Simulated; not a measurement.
A structure of (SiC)6/(GaN)8 zinc blende (110) superlattice on GaN (GaN held in this type, which need not be the stable form) off equilibrium:

```xyz
28
Lattice="3.2163 0.0000 0.0000 0.0000 4.5485 0.0000 0.0000 0.0000 21.9015" Properties=species:S:1:pos:R:3 pbc="T T T"
Si     0.0000     0.0000     0.0000
C      1.6082     1.1371     0.0000
Si     1.6082     2.2743     1.5060
C      0.0000     3.4114     1.5060
Si     0.0000     0.0000     3.0120
C      1.6082     1.1371     3.0120
Si     1.6082     2.2743     4.5181
C      0.0000     3.4114     4.5181
Si     0.0000     0.0000     6.0241
C      1.6082     1.1371     6.0241
Si     1.6082     2.2743     7.5301
C      0.0000     3.4114     7.5301
Ga     0.0000     0.0000     9.0872
N      1.6082     1.1371     9.0872
Ga     1.6082     2.2743    10.6954
N      0.0000     3.4114    10.6954
Ga     0.0000     0.0000    12.3035
N      1.6082     1.1371    12.3035
Ga     1.6082     2.2743    13.9117
N      0.0000     3.4114    13.9117
Ga     0.0000     0.0000    15.5199
N      1.6082     1.1371    15.5199
Ga     1.6082     2.2743    17.1280
N      0.0000     3.4114    17.1280
Ga     0.0000     0.0000    18.7362
N      1.6082     1.1371    18.7362
Ga     1.6082     2.2743    20.3444
N      0.0000     3.4114    20.3444
```

Level of theory: PBE (plane waves to 420 eV, PAW). Spin–orbit coupling is left out. Its k-point mesh 7×5×1, Fermi–Dirac width 0.01 eV.

Q: What forces act on the atoms (eV/Å, in the order given), and what is the pressure?

A: 
| atom | Fx | Fy | Fz |
|---|---|---|---|
| Si1 | 0.000 | 0.203 | -0.963 |
| C2 | 0.000 | -1.825 | 0.660 |
| Si3 | 0.000 | 0.155 | -0.188 |
| C4 | 0.000 | -0.577 | -0.412 |
| Si5 | 0.000 | 0.444 | 0.000 |
| C6 | 0.000 | -0.359 | 0.126 |
| Si7 | 0.000 | 0.444 | 0.000 |
| C8 | 0.000 | -0.359 | -0.126 |
| Si9 | 0.000 | 0.155 | 0.188 |
| C10 | 0.000 | -0.577 | 0.412 |
| Si11 | 0.000 | 0.203 | 0.963 |
| C12 | 0.000 | -1.825 | -0.660 |
| Ga13 | 0.000 | 0.017 | 0.622 |
| N14 | 0.000 | 1.629 | -0.991 |
| Ga15 | 0.000 | 0.204 | 0.160 |
| N16 | 0.000 | 0.161 | 0.292 |
| Ga17 | 0.000 | -0.082 | 0.006 |
| N18 | 0.000 | 0.010 | -0.080 |
| Ga19 | 0.000 | 0.017 | 0.014 |
| N20 | 0.000 | 0.003 | 0.038 |
| Ga21 | 0.000 | 0.017 | -0.014 |
| N22 | 0.000 | 0.003 | -0.038 |
| Ga23 | 0.000 | -0.082 | -0.006 |
| N24 | 0.000 | 0.010 | 0.080 |
| Ga25 | 0.000 | 0.204 | -0.160 |
| N26 | 0.000 | 0.161 | -0.292 |
| Ga27 | 0.000 | 0.017 | -0.622 |
| N28 | 0.000 | 1.629 | 0.991 |

Pressure: -3.75 GPa.
